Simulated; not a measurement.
The starting structures come from a database of crystals and need not be the phases stable at ambient conditions.

By LDA, the system below comes out a metal.

Given:

```xyz
6
Lattice="4.0053 0.0000 0.0000 -2.0026 3.4687 0.0000 0.0000 0.0000 5.0150" Properties=species:S:1:pos:R:3 pbc="T T T"
Co     2.0026     1.1562     1.2538
Co     0.0000     2.3124     3.7613
Co     0.0000     0.0000     2.5075
Co     0.0000     0.0000     0.0000
Ge     0.0000     2.3124     1.2538
Ge     2.0026     1.1562     3.7613
```

Space group of this cell: P6_3/mmc. The cell is taken as given; by LDA its mean pressure is -15.6 GPa.

Signs of the converged moments (0: under 0.4 μB), in the order of the atoms: 0 0 0 0 0 0.

The current flows along the normal of the first two printed cell vectors, the (001) plane of the conventional cell. No spin-orbit coupling; the value is a mean over 0.1 eV about the Fermi level. The run is spin-polarised; it started from ferromagnetic moments on Co, lost them and converged to a non-magnetic state, which was not compared with magnetic ones.

Task: Predict the ballistic conductance per area from LDA run with an electronic-structure code.

Result: 0.71 × 10¹⁵ S/m² for both spins.
